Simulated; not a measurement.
For zinc-blende LiCl (model structure), PBE (plane waves, PAW) gives:

```
Quantity                      Value
-------------------  --------------
lattice parameter a         5.515 Å
formation enthalpy   -1.873 eV/atom
```

Question: What does HSE06 (plane waves, PAW) give for the same quantities?

Answer: 
- lattice constant a: 5.480 Å (shrinks by 0.6 %)
- formation enthalpy: -1.963 eV/atom (moves by -0.090 eV/atom)

Changes are worked out from the printed values.

Unless a cell is named, each level is at its own relaxed cell (PBE 20.97, HSE06 20.57 Å³/atom).

Caveats: hybrids on metals are sensitive to the k mesh and can open a false gap (HSE06). The program's density-functional and Hartree–Fock values are scalar-relativistic unless marked +SOC, with PAW data made under PBE.

A model structure was made by putting elements into a prototype or built by hand; it is no filed structure, need not be a known phase, and can be a saddle point held by its symmetry.
